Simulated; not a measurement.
Step 6 of the relaxation of Bi on the Li site in ferroelectric LiNbO3, charge +1: positions (Å) and forces (eV/Å). Method: PBE, PAW (plane waves to 420 eV). 2×2×2 Γ-centred k-points, spin-polarised from a moment of 1 μB. The relaxation began from the geometry relaxed at the charge before, with small random moves.

```
120
Lattice="-5.1906 8.9903 0.0000 10.3811 0.0000 0.0000 0.0000 0.0000 -14.0147" Properties=species:S:1:pos:R:3:forces:R:3 pbc="T T T"
Bi     0.0015     0.0193    -3.3160   -0.0188   -0.0645    0.3322
Li    -0.0073    -0.0078   -10.0875    0.0177    0.0314    0.0231
Li     2.5660     1.4834    -5.4140   -0.0218   -0.1311   -0.0296
Li     2.5915     1.4814   -12.3954    0.0102    0.0291    0.0057
Li     0.0161     2.9832    -0.7858    0.0218   -0.0375    0.0486
Li     0.0008     3.0352    -7.7421   -0.0006   -0.0521   -0.0339
Nb     0.0022    -0.0068    -6.9660   -0.1641   -0.1684   -0.0780
Nb     0.0045     0.0450   -14.0180   -0.0453   -0.0989   -0.0782
Nb     2.7997     1.5582    -2.3960   -0.1695   -0.3335    0.5192
Nb     2.5800     1.4849    -9.3243    0.0863   -0.0177   -0.1699
Nb     0.0326     3.1784    -4.7421   -0.0798   -0.0826    0.0452
Nb    -0.0011     2.9899   -11.6451    0.0029    0.1183   -0.1963
O      2.2265     0.0677    -3.8683    0.0641    0.0232    0.0590
O      3.2256     0.0353   -10.7840   -0.0213    0.0318    0.0297
O      1.5958     0.1594    -8.4254   -0.0357   -0.0445    0.0260
O      3.6380     0.1559    -1.3884   -0.1557    0.2130   -0.2374
O      0.9821     1.1796    -1.4901    0.2604    0.2338   -0.2704
O      4.2576     1.2884    -8.4382   -0.0170    0.0106   -0.0476
O     -0.6431     1.5625   -13.1293   -0.0460   -0.0170    0.0171
O      0.6317     1.4931    -6.0437    0.0450    0.2076    0.1190
O      1.0070     1.6625   -10.7670    0.0212   -0.0883    0.0612
O      4.2778     1.6784    -3.6755   -0.1132    0.2203   -0.4015
O      1.6052     2.7238    -3.7334   -0.0224    0.1196   -0.0329
O      3.5361     2.7831   -10.7586   -0.0997   -0.0034    0.0703
O      1.9425     3.0151    -8.4464   -0.0587    0.0748    0.0786
O      3.2631     3.0826    -1.4185   -0.0435   -0.1736   -0.1470
O     -1.5645     3.2084    -6.1537    0.2061    0.0129    0.0287
O      1.5870     3.1463   -13.1040   -0.1273   -0.1542    0.1024
O     -0.9413     4.3026   -13.0768    0.0031   -0.0106    0.0540
O      1.0013     4.2378    -6.0887   -0.1210    0.0573   -0.0423
Li     5.1953    -0.0475    -3.0112    0.0892   -0.0059    0.0054
Li     5.1896    -0.0073   -10.1085    0.0076    0.0080    0.0284
Li     7.8767     1.5742    -5.3621   -0.1566   -0.0606   -0.0359
Li     7.7765     1.4841   -12.4357   -0.0219    0.0237    0.0160
Li     5.1786     3.0208    -0.6380    0.0380   -0.0566    0.0604
Li     5.1806     2.9914    -7.8503    0.0481   -0.0391   -0.0761
Nb     5.1896     0.0282    -7.0368    0.0372    0.0548   -0.0393
Nb     5.1464    -0.0022   -13.9799    0.2276    0.0162    0.0464
Nb     7.6591     1.6665    -2.3482    0.0380   -0.1850    0.0943
Nb     7.8146     1.4828    -9.3277   -0.1018   -0.0421   -0.0005
Nb     5.1188     3.0367    -4.8423    0.7844   -0.0404    1.1036
Nb     5.1941     2.9892   -11.6251   -0.1166    0.0300   -0.2559
O      7.1702    -0.0067    -3.7483   -0.0394   -0.1395   -0.0519
O      8.4208     0.0637   -10.7799    0.0621   -0.0557   -0.0214
O      6.8037     0.1636    -8.4427    0.0284    0.0335   -0.0560
O      8.8163     0.2131    -1.5505    0.1637    0.0580    0.0646
O      6.1381     1.3060    -1.3452   -0.2287    0.0009   -0.0287
O      9.4434     1.2898    -8.4198    0.0527    0.0271   -0.0399
O      4.5377     1.5297   -13.0806   -0.0141    0.0289    0.0433
O      5.8802     1.5345    -6.1183   -0.0466    0.0351    0.0688
O      6.1892     1.6702   -10.7491    0.1201   -0.1337    0.0721
O      9.2309     1.8551    -3.8573    0.1523    0.2103   -0.0128
O      6.8143     2.7391    -3.7030   -0.3740    0.3574   -0.5275
O      8.7292     2.7911   -10.7649   -0.0172   -0.0253    0.0319
O      7.1460     3.0398    -8.4335    0.0044    0.0698    0.0401
O      8.4511     3.0762    -1.4000    0.0164    0.1661    0.0954
O      3.6602     3.1473    -6.1274   -0.2891    0.0718   -0.1481
O      6.7710     3.1727   -13.0884    0.0534   -0.0318    0.0358
O      4.2399     4.2786   -13.0944    0.0577    0.0015    0.0613
O      6.2013     4.3304    -6.0223   -0.1394   -0.1023   -0.1943
Li    -2.5946     4.5080    -3.0927   -0.0467    0.0136    0.0681
Li    -2.5967     4.4946   -10.0920   -0.0183   -0.0026   -0.0153
Li     0.0181     5.9743    -5.4651    0.0159    0.0385    0.0177
Li     0.0123     6.0034   -12.3893   -0.0033   -0.0329   -0.0145
Li    -2.6170     7.4830    -0.7454   -0.0694    0.0066   -0.0273
Li    -2.5575     7.4874    -7.8092   -0.0090    0.0087    0.0530
Nb    -2.5979     4.4947    -7.0744    0.0330    0.0803    0.1058
Nb    -2.5850     4.4924   -13.9499    0.0059    0.0581   -0.2192
Nb    -0.0110     5.9913    -2.2636    0.0714    0.2168   -0.0176
Nb     0.0060     6.0162    -9.3638   -0.1560    0.0420   -0.0728
Nb    -2.4730     7.3698    -4.7163   -0.0855    0.0918    0.0786
Nb    -2.5940     7.4878   -11.6755   -0.0242    0.0411   -0.1718
O     -0.6716     4.6188    -3.7752    0.0013   -0.2037   -0.1314
O      0.6501     4.5306   -10.7866    0.0090    0.0486    0.0739
O     -0.9836     4.6861    -8.4505   -0.0834   -0.0145    0.0007
O      0.9961     4.6509    -1.4173    0.0973   -0.1104    0.0339
O     -1.6657     5.8061    -1.4105   -0.1552   -0.1078    0.0737
O      1.6537     5.7766    -8.4606    0.0980   -0.0114    0.0722
O     -3.2635     6.0491   -13.1303    0.0190    0.0037    0.1198
O     -1.9055     6.0728    -6.1578   -0.0113   -0.1696   -0.0968
O     -1.6059     6.1652   -10.7771    0.0908   -0.0786    0.1052
O      1.5274     6.1154    -3.7710    0.0760   -0.0703   -0.1108
O     -0.8768     7.2905    -3.7558    0.0461   -0.1249   -0.0714
O      0.9581     7.2694   -10.7917   -0.0441    0.0366    0.0463
O     -0.6309     7.5620    -8.4863    0.0606   -0.1381   -0.0493
O      0.6502     7.5365    -1.4240    0.0278    0.0082    0.0262
O     -4.2133     7.6749    -6.0281    0.1089    0.0453   -0.0576
O     -1.0024     7.6390   -13.0815   -0.1495   -0.0309    0.0847
O     -3.5561     8.7734   -13.1288    0.1241   -0.0258    0.0638
O     -1.6154     8.7670    -6.1506   -0.0366    0.0607   -0.0907
Li     2.5068     4.4494    -3.0329    0.0338    0.1522    0.0485
Li     2.6119     4.5235   -10.1389   -0.0141   -0.0578   -0.0584
Li     5.1435     6.0539    -5.3632    0.0425   -0.0078    0.0203
Li     5.1609     6.0217   -12.4354    0.0297   -0.0319   -0.0162
Li     2.6008     7.5996    -0.7424    0.0035   -0.0553   -0.0581
Li     2.6160     7.4758    -7.7669   -0.0563    0.0905    0.0330
Nb     2.6646     4.5466    -7.1319   -0.1126    0.0546    0.2557
Nb     2.5820     4.4876   -13.9465    0.0067    0.1192   -0.1917
Nb     5.1171     5.8417    -2.2994    0.2414    0.2257   -0.0695
Nb     5.1862     6.0358    -9.3727    0.0807    0.0062   -0.1173
Nb     2.4303     7.4526    -4.7113    0.1054    0.0973    0.1456
Nb     2.5971     7.5184   -11.7006    0.0310    0.0231   -0.0954
O      4.5665     4.4962    -3.7261   -0.0990   -0.4219   -0.5289
O      5.8412     4.5250   -10.7729    0.0522    0.1976    0.1333
O      4.1926     4.6470    -8.4787    0.0102    0.0455   -0.0232
O      6.1803     4.6192    -1.4026    0.1669   -0.1811    0.1282
O      3.5081     5.7839    -1.3949   -0.3089   -0.0768    0.1606
O      6.8289     5.7650    -8.4386   -0.0087    0.1033   -0.0081
O      1.9391     6.0116   -13.0771   -0.0350    0.1330    0.0691
O      3.2232     6.0401    -6.1587   -0.0434   -0.2357   -0.1629
O      3.6203     6.1872   -10.8013    0.0048    0.0136    0.0288
O      6.7975     6.2107    -3.7577    0.0613    0.0116   -0.0383
O      4.1314     7.0570    -3.8328   -0.1188   -0.1035   -0.0858
O      6.1227     7.2852   -10.7835   -0.0356   -0.0270    0.1086
O      4.5383     7.5289    -8.4298    0.0674   -0.0682   -0.0978
O      5.7866     7.4765    -1.5141    0.0214    0.1834    0.0445
O      0.9973     7.6240    -6.1530    0.0324   -0.0413    0.0625
O      4.1686     7.6910   -13.1620   -0.1151   -0.0709    0.0820
O      1.6499     8.7604   -13.1229    0.0604    0.0186    0.0840
O      3.5483     8.7718    -6.0622    0.0898    0.0437    0.0352
```

The cell's energy here lies 0.20 eV above the relaxed end, reached after 11 steps.
